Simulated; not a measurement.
Start of a relaxation of (Ga,In)As alloy cell Ga7InAs8 (zinc blende start), prepared with a machine-learned potential:

```xyz
64
Lattice="11.6183 -0.0001 0.0000 -0.0001 11.6185 0.0000 0.0000 0.0000 11.6183" Properties=species:S:1:pos:R:3 pbc="T T T"
Ga     5.8287     0.0189     0.0166
Ga     8.6979     2.9263     0.0082
Ga     8.6762     0.0376     2.9411
In    -0.0242     0.0227    -0.0170
Ga     2.9301     2.9649    -0.0192
Ga     5.7967     5.7931    -0.0075
In     8.6893     8.6867    -0.0170
In     2.9283    -0.0163     2.9301
Ga     5.8246     2.9321     2.8997
Ga     8.7208     5.7965     2.9275
Ga     5.8426     0.0032     5.8120
Ga     8.7113     2.9115     5.8112
Ga     8.7089     0.0071     8.6788
Ga     0.0144     5.7934     0.0110
Ga     2.9306     8.6562     0.0229
Ga    -0.0375     2.9408     2.9474
Ga     2.9096     5.8008     2.9077
Ga     5.8152     8.7031     2.9402
Ga    -0.0339     0.0044     5.8055
Ga     2.9061     2.9461     5.8060
Ga     5.8122     5.8060     5.8063
Ga     8.7113     8.7064     5.8058
In     2.9285     0.0195     8.6884
Ga     5.8297     2.9255     8.6972
Ga     8.7033     5.7924     8.6905
Ga     0.0191     8.6487     2.9278
Ga    -0.0032     5.8069     5.8107
Ga     2.9050     8.6724     5.8112
Ga    -0.0095     2.9480     8.7055
Ga     2.9039     5.8104     8.7103
Ga     5.8088     8.6763     8.7091
Ga    -0.0233     8.6854     8.6488
As     7.2699     1.4713     1.4673
As    10.1535     4.3687     1.4535
As    10.1454     1.4751     4.3688
As     1.4593     1.6255     1.4663
As     4.3636     4.3769     1.4672
As     7.1844     7.1588     1.5296
As    10.1510    10.1566     1.6223
As     4.4465     1.5396     4.4348
As     7.2695     4.3591     4.3715
As    10.1531     7.2342     4.3790
As     7.2682     1.4766     7.2468
As    10.1530     4.3693     7.2351
As    10.0687     1.5505    10.0781
As     1.4543     7.2291     1.4672
As     4.4415    10.0839     1.3844
As     1.4506     4.3902     4.3629
As     4.3520     7.2356     4.3630
As     7.2671    10.1551     4.3688
As     1.3737     1.5344     7.1818
As     4.3651     4.3793     7.2682
As     7.2691     7.2429     7.2490
As    10.1471    10.1576     7.2531
As     4.4374     1.5476    10.2286
As     7.2566     4.3709    10.1630
As    10.2333     7.1600    10.0938
As     1.3804    10.0910     4.4483
As     1.4619     7.2237     7.2476
As     4.4363    10.0858     7.1705
As     1.4599     4.3729    10.1507
As     4.3664     7.2250    10.1482
As     7.1908    10.2364    10.0722
As     1.4577    10.0027    10.1537
```

Method: PBE (plane waves to 420 eV, PAW). Spin–orbit coupling is left out. Its k-point mesh 2×2×2 shifted by 0.5, 0.5, 0.5, Fermi–Dirac width 0.01 eV.

Held fixed: nothing of the cell; free forces relaxed under 0.03 eV/Å.

What does it relax into, and how much energy is released?

The energy falls by 0.070 eV, and the end has space group P1.

```xyz
64
Lattice="11.5960 -0.0012 0.0003 -0.0012 11.6057 0.0001 0.0003 0.0001 11.6012" Properties=species:S:1:pos:R:3 pbc="T T T"
Ga     5.8217     0.0236    -0.0024
Ga     8.6736     2.9250    -0.0029
Ga     8.6774     0.0208     2.9495
In    -0.0205     0.0209    -0.0029
Ga     2.9229     2.9778     0.0034
Ga     5.7801     5.7814     0.0046
In     8.6765     8.6862    -0.0028
In     2.9203    -0.0046     2.9194
Ga     5.8232     2.9211     2.9084
Ga     8.6927     5.7766     2.9249
Ga     5.8387     0.0010     5.7972
Ga     8.6942     2.9024     5.7979
Ga     8.6715     0.0287     8.6520
Ga     0.0222     5.7797    -0.0037
Ga     2.9250     8.6259    -0.0031
Ga    -0.0227     2.9543     2.9192
Ga     2.8974     5.8041     2.9025
Ga     5.7959     8.6769     2.9183
Ga    -0.0470     0.0009     5.8045
Ga     2.8980     2.9478     5.8026
Ga     5.7976     5.8021     5.8037
Ga     8.6944     8.7037     5.8045
In     2.9192     0.0002     8.6821
Ga     5.8181     2.9287     8.7076
Ga     8.6981     5.7807     8.6768
Ga    -0.0033     8.6547     2.9580
Ga    -0.0015     5.8011     5.7983
Ga     2.8993     8.6552     5.7989
Ga    -0.0275     2.9486     8.6697
Ga     2.9037     5.7980     8.6999
Ga     5.8009     8.6839     8.6705
Ga     0.0021     8.6491     8.6555
As     7.2609     1.4522     1.4631
As    10.1325     4.3652     1.4465
As    10.1375     1.4666     4.3520
As     1.4601     1.6197     1.4536
As     4.3546     4.3663     1.4712
As     7.1773     7.1575     1.5270
As    10.1400    10.1491     1.6210
As     4.4299     1.5292     4.4349
As     7.2551     4.3516     4.3663
As    10.1279     7.2263     4.3694
As     7.2407     1.4704     7.2372
As    10.1317     4.3635     7.2216
As    10.0605     1.5315    10.0630
As     1.4461     7.2392     1.4638
As     4.4247    10.0754     1.3708
As     1.4488     4.3768     4.3509
As     4.3395     7.2379     4.3500
As     7.2445    10.1491     4.3513
As     1.3736     1.5264     7.1765
As     4.3516     4.3623     7.2623
As     7.2590     7.2408     7.2482
As    10.1333    10.1509     7.2650
As     4.4104     1.5409    10.2274
As     7.2482     4.3769    10.1521
As    10.2087     7.1637    10.0775
As     1.3843    10.0808     4.4418
As     1.4631     7.2218     7.2374
As     4.4195    10.0780     7.1518
As     1.4583     4.3525    10.1340
As     4.3680     7.2260    10.1343
As     7.1822    10.2315    10.0597
As     1.4486     9.9918    10.1517
```
